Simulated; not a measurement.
Start of a relaxation of (Ge)1/(ZnS)3 zinc blende (110) superlattice on Ge (the substrate's cell is 0.3 % off cubic on its mesh, so the two in-plane strains differ):

```yaml
crystal:
  lattice:
    - [4.07765, 0.00000, 0.00000]
    - [0.00000, 5.75065, 0.00000]
    - [0.00000, 0.00000, 7.59568]
  atoms:
    - { symbol: Ge, position: [0.00000, 0.00000, 0.00000] }
    - { symbol: Ge, position: [0.50000, 0.25000, 0.00000] }
    - { symbol: Zn, position: [0.50000, 0.50000, 0.25614] }
    - { symbol: S, position: [0.00000, 0.75000, 0.25614] }
    - { symbol: Zn, position: [0.00000, 0.00000, 0.50000] }
    - { symbol: S, position: [0.50000, 0.25000, 0.50000] }
    - { symbol: Zn, position: [0.50000, 0.50000, 0.74386] }
    - { symbol: S, position: [0.00000, 0.75000, 0.74386] }
```

Method: PBE (plane waves to 420 eV, PAW). Spin–orbit coupling is left out. Its k-point mesh 8×6×4, Fermi–Dirac width 0.01 eV.

Held fixed: cell quantities a, b, angles; free forces relaxed under 0.02 eV/Å.

Q: What does it relax into, and how much energy is released?

A: The energy falls by 0.086 eV, and the end has space group Pmm2, which the start had and the run cannot lower.

```yaml
crystal:
  lattice:
    - [4.07765, 0.00000, 0.00000]
    - [0.00000, 5.75065, 0.00000]
    - [0.00000, 0.00000, 7.74518]
  atoms:
    - { symbol: Ge, position: [0.00000, 0.00064, 0.00000] }
    - { symbol: Ge, position: [0.50000, 0.24345, 0.00000] }
    - { symbol: Zn, position: [0.50000, 0.49333, 0.25198] }
    - { symbol: S, position: [0.00000, 0.75037, 0.25352] }
    - { symbol: Zn, position: [0.00000, 0.01868, 0.50000] }
    - { symbol: S, position: [0.50000, 0.24981, 0.50000] }
    - { symbol: Zn, position: [0.50000, 0.49333, 0.74802] }
    - { symbol: S, position: [0.00000, 0.75037, 0.74648] }
```
